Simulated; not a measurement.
Starting geometry of a relaxation of a model of amorphous Zr20O43Mo, as a machine-learned potential (CHGNet) left it. It is a model cell: composition and starting density were chosen by hand, and all elements were melted together.

```
MoZr20O43
1.0
    9.38909     0.00000     0.00000
    0.00000     9.38909     0.00000
    0.00000     0.00000     9.38909
Zr O Mo
20 43 1
Direct
  0.04420   0.81323   0.77315
  0.80923   0.97144   0.22553
  0.37085   0.71111   0.73272
  0.39751   0.17770   0.21979
  0.40072   0.54038   0.31463
  0.51901   0.45438   0.97312
  0.49491   0.82461   0.10713
  0.20636   0.41610   0.66629
  0.15481   0.82432   0.14927
  0.52480   0.27891   0.56678
  0.53927   0.90073   0.48575
  0.64678   0.13069   0.88026
  0.03472   0.68188   0.45136
  0.84733   0.43779   0.72638
  0.20858   0.04876   0.49966
  0.83090   0.59772   0.15350
  0.70738   0.75771   0.84216
  0.98662   0.33781   0.37153
  0.15017   0.47425   0.02682
  0.85067   0.08479   0.57797
  0.23127   0.79674   0.88325
  0.59563   0.34836   0.77852
  0.17699   0.54565   0.35398
  0.87423   0.66818   0.71060
  0.39297   0.51226   0.57183
  0.49454   0.33988   0.35785
  0.12123   0.23860   0.00665
  0.86838   0.54444   0.36427
  0.59055   0.99750   0.22415
  0.58104   0.76127   0.66004
  0.32737   0.97299   0.13002
  0.33805   0.40087   0.13590
  0.04626   0.43257   0.82913
  0.42926   0.08615   0.42891
  0.79990   0.12376   0.04450
  0.00905   0.97879   0.08300
  0.34548   0.89780   0.61232
  0.93970   0.78183   0.26454
  0.18161   0.85618   0.36213
  0.84022   0.93773   0.80432
  0.86077   0.21456   0.80071
  0.04974   0.19399   0.56070
  0.01474   0.46048   0.56096
  0.31436   0.48497   0.85565
  0.60013   0.53794   0.16176
  0.16270   0.66716   0.64534
  0.10004   0.03521   0.81114
  0.50574   0.67711   0.91553
  0.73088   0.79131   0.07865
  0.19766   0.19815   0.32310
  0.02849   0.66231   0.02965
  0.62425   0.08992   0.64717
  0.88135   0.14617   0.34403
  0.51696   0.23145   0.02609
  0.02188   0.90864   0.57222
  0.97536   0.41299   0.15596
  0.75499   0.92950   0.44946
  0.56113   0.93875   0.91472
  0.31999   0.23182   0.63751
  0.75104   0.53234   0.92308
  0.77181   0.31259   0.55093
  0.31814   0.67316   0.13639
  0.49482   0.74435   0.34114
  0.99030   0.12183   0.94182
```

These are PBE, scalar-relativistic without spin-orbit coupling (plane waves to 420 eV, PAW) values and carry that method's errors. Sampling: the zone centre alone; Fermi-Dirac width 0.02 eV; no spin polarisation. The cell may change its shape at fixed volume.

Bonds are counted up to Zr-Zr 3.41 Å, Zr-O 2.64 Å, Zr-Mo 3.22 Å, O-O 1.58 Å, O-Mo 2.42 Å, Mo-Mo 3.04 Å. Two cations that share two anions don't count as bonded, nor two that share one unless they lie closer than Zr-Zr 3.32 Å, Zr-Mo 3.14 Å, Mo-Mo 2.95 Å.

### Question
What does the relaxation do?

### Answer
The energy falls by 18 meV/atom in 26 steps, and the largest force component goes from 0.61 to 0.011 eV/Å. The calculation finished and met its thresholds. Stress components of up to 2.4 GPa stay. Mean coordination at one set of cut-offs (metal atoms count anions alone where O, N, F or Cl are present): Zr 6.80 to 6.45, O 3.28 to 3.14, Mo 5.00 to 6.00.

### Question
Which 6 atoms move most, and how (Å, apart from the cell's own change and a common shift)?

### Answer

```csv
atom,dx,dy,dz
O43,0.67,0.04,-0.60
O23,0.18,0.80,-0.34
Zr7,-0.28,0.31,-0.58
O40,0.15,-0.33,0.59
O55,-0.52,-0.32,0.23
O39,-0.35,0.42,0.17
```
